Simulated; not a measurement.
zinc blende InP, (001) cell, strained to InP +3.0% (held in plane at the lattice of InP strained by +3 %): strain +3.03 and +3.03 % in plane, -3.28 % along the normal after relaxing.

```yaml
crystal:
  lattice:
    - [4.34119, 0.00000, 0.00000]
    - [0.00000, 4.34119, 0.00000]
    - [0.00000, 0.00000, 5.76367]
  atoms:
    - { symbol: In, position: [0.00000, 0.00000, 0.00000] }
    - { symbol: P, position: [0.50000, 0.00000, 0.25000] }
    - { symbol: In, position: [0.50000, 0.50000, 0.50000] }
    - { symbol: P, position: [0.00000, 0.50000, 0.75000] }
```

Methods: PBE (plane waves to 420 eV, PAW); r2SCAN (plane waves to 500 eV, PAW); PBE with spin-orbit coupling (plane waves to 420 eV, PAW); HSE06 (plane waves to 420 eV, PAW); HSE06 with spin-orbit coupling (plane waves to 420 eV, PAW). Geometries and values that name no level are of the first. Values not marked SOC have no spin–orbit coupling; PBE gaps are too small against experiment. Its k-point mesh 7×7×5, Fermi–Dirac width 0.01 eV. HSE06 ran on meshes of its own (5×5×4, 4×4×3); its edges and gaps are taken over the mesh and over extra points off it, mostly where PBE has its edges.

All levels ran on one geometry.

```
level       mesh  gap (eV)  valence edge over the mean potential (eV)  conduction edge (eV)
---------  -----  --------  -----------------------------------------  --------------------
PBE        7×7×5      0.11                                       3.15                  3.26
r2SCAN     7×7×5      0.53                                       2.98                  3.50
HSE06      5×5×4       ___                                        ___                   ___
PBE+SOC    7×7×5      0.11                                       3.15                  3.26
HSE06+SOC  4×4×3       ___                                        ___                   ___
```

Question: Fill in the missing entries.

Answer: 
- HSE06, gap (eV): 0.82
- HSE06, valence edge over the mean potential (eV): 2.76
- HSE06, conduction edge (eV): 3.58
- HSE06+SOC, gap (eV): 0.82
- HSE06+SOC, valence edge over the mean potential (eV): 2.77
- HSE06+SOC, conduction edge (eV): 3.59
